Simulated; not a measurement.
A 65-atom cell of Be interstitial in zinc-blende GaP, charge +2, off equilibrium (a step of a relaxation). Level of theory: PBE, PAW (plane waves to 420 eV). 2×2×2 shifted k-points, no spin polarisation. The relaxation began from host sites, with small random moves. Other starts of this defect can end lower.

```
65
Lattice="11.015 0.000 0.000 0.000 0.000 -11.015 0.000 11.015 0.000" Properties=species:S:1:pos:R:3 pbc="T T T"
Ga    -0.003    -0.002    -0.008
Ga     0.020     2.725    -2.705
Ga     2.704     2.721    -0.011
Ga     2.742     0.052    -2.727
P      1.385     4.189    -1.388
P      1.414     1.378    -4.083
P      4.129     1.413    -1.424
P      4.088     4.155    -4.096
Ga     0.002     5.498    -0.001
Ga     0.001     8.264    -2.745
Ga     2.761     8.262     0.005
Ga     2.746     5.518    -2.695
P      1.385     9.638    -1.380
P      1.376     6.875    -4.132
P      4.138     6.880    -1.376
P      4.125     9.634    -4.125
Ga    -0.005     0.004    -5.501
Ga    -0.004     2.760    -8.255
Ga     2.707     2.792    -5.509
Ga     2.755     0.001    -8.252
P      1.386     4.128    -6.885
P      1.372     1.378    -9.630
P      4.133     1.371    -6.891
P      4.128     4.131    -9.646
Ga    -0.002     5.506    -5.498
Ga    -0.006     8.265    -8.266
Ga     2.748     8.265    -5.512
Ga     2.747     5.501    -8.263
P      1.380     9.641    -6.877
P      1.383     6.890    -9.634
P      4.131     6.886    -6.875
P      4.127     9.633    -9.631
Ga     5.512    -0.001     0.007
Ga     5.447     2.755    -2.751
Ga     8.257     2.746    -0.002
Ga     8.253    -0.001    -2.749
P      6.888     4.127    -1.384
P      6.875     1.378    -4.128
P      9.630     1.377    -1.382
P      9.637     4.133    -4.139
Ga     5.503     5.502    -0.006
Ga     5.507     8.254    -2.748
Ga     8.256     8.264    -0.007
Ga     8.265     5.499    -2.754
P      6.891     9.632    -1.377
P      6.876     6.880    -4.131
P      9.633     6.892    -1.376
P      9.640     9.638    -4.122
Ga     5.505     0.006    -5.513
Ga     5.509     2.749    -8.254
Ga     8.265     2.749    -5.500
Ga     8.254     0.004    -8.264
P      6.889     4.137    -6.880
P      6.878     1.373    -9.632
P      9.643     1.369    -6.883
P      9.637     4.139    -9.637
Ga     5.510     5.505    -5.516
Ga     5.500     8.265    -8.264
Ga     8.258     8.265    -5.515
Ga     8.269     5.508    -8.264
P      6.879     9.631    -6.881
P      6.892     6.886    -9.641
P      9.642     6.876    -6.882
P      9.632     9.644    -9.641
Be     2.707     2.785    -2.733
```

Q: Which atoms (counted from 1) feel the largest forces, and how much energy is released by the end of this relaxation?

A: 
```
atom     Fx     Fy     Fz  size (eV/Å)
----  -----  -----  -----  -----------
Ga4    0.33  -1.60  -0.14         1.64
Ga34   1.53   0.30  -0.33         1.59
Ga12   0.12   1.23  -0.57         1.36
Ga2   -1.09   0.43  -0.39         1.24
P5     0.26  -1.16  -0.16         1.19
Ga9   -0.63   0.77   0.62         1.17
```
Relaxation lowers the energy by 0.71 eV.
